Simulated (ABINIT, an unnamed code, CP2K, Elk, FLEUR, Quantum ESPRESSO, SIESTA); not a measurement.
# CsI (P1, 2 atoms in the cell) computed with different codes at matched settings

Self-consistent single point.

```
CELL_PARAMETERS angstrom
      4.66521     0.00000     0.00000
      0.00000     4.66521     0.00000
      0.00000     0.00000     4.66521
ATOMIC_POSITIONS crystal
  Cs 0.99723 0.00291 0.00239
  I  0.50277 0.49710 0.49761
```

All programs got the same cell, k-point mesh and kind of occupations (some realise fixed ones as a very narrow smearing) (in the unnamed code's words: kpoints.mp_grid.grid = 5 5 5; scf.occupations.method = fixed); potentials, basis and cutoffs are each program's usual ones.

| code | model | pressure (GPa) | largest force (eV/Å) | gap on the mesh (eV) | k-points | cutoff |
|---|---|---|---|---|---|---|
| CP2K | PBE, GPW, DZVP-MOLOPT-SR-GTH basis, GTH-PBE potentials (GTH_POTENTIALS) | 0.09 | 0.025 | 3.696 | 63 | grid 500 Ry |
| unnamed code | PBE, PAW files | 0.01 | 0.023 | 3.727 | 63 | default |
| Elk | PBE, all-electron FP-LAPW, Elk's shipped species files, APW+lo basis with extra local orbitals | – | 0.024 | 3.731 | 125 | rgkmax 7.5 |
| SIESTA | GGA PBE, numerical atomic orbitals DZP, PseudoDojo PBE standard norm-conserving potentials (rewritten from UPF to PSML) | 0.42 | 0.032 | 3.521 | 63 | grid 300 Ry |
| ABINIT | PBE, norm-conserving pseudopotentials (PseudoDojo nc-sr-05 PBE standard) | 0.00 | 0.023 | 3.721 | 63 | 35 Ha |
| FLEUR | PBE, all-electron FLAPW (FLEUR), scalar-relativistic valence | – | 0.023 | 3.755 | 63 | Kmax 3.8 1/bohr |
| Quantum ESPRESSO | PBE, PseudoDojo standard norm-conserving (PBE) pseudopotentials | 0.00 | 0.023 | 3.721 | 63 | 70 Ry |

A dash marks a value that a program does not give, or that is left out as unsure.

Gaps are read on the mesh.

The spread over the programs that give each value: pressure within 0.42 GPa; largest force within 0.009 eV/Å; gap on the mesh within 0.234 eV.

The starting cell comes from a database of computed structures (which also holds hypothetical and non-ambient phases and stackings), without a prior relaxation at this level. Its atoms were displaced at random from the sites of space group no. 221. On the unnamed code's run: Spin-orbit coupling is off.

### Question
Why do the programs differ, and what cannot be compared?

### Answer
Differences of this kind can come from the potentials, where these differ, and from what each basis and cutoff leave unconverged. The valence holds different numbers of electrons (CP2K 16, the unnamed code 26, SIESTA 16, ABINIT 16, FLEUR 26, Quantum ESPRESSO 16). The zero of total energies and Fermi levels follows the potentials and each program's conventions, so they are not compared here. CP2K and SIESTA use small atom-centred bases, whose incompleteness enters pressures, forces and empty levels differently from a plane-wave cutoff. Elk and FLEUR treat all electrons, but the usual bases taken here (sphere radii, linearisation, local orbitals, empty states) were not tested for convergence, so the values are no reference for the others. The unnamed code's pressure is given at a fixed set of plane waves, as the other plane-wave codes print theirs. The programs reduce the same mesh by symmetry to different extents, which changes the work and not the result. In the gap, SIESTA (by 0.200) lies more than 0.12 eV from the median of the plane-wave programs.

Left out of this page: GPAW (unsound by tests on forces, stress, charge or solver warnings).

Keys are those of the unnamed code.
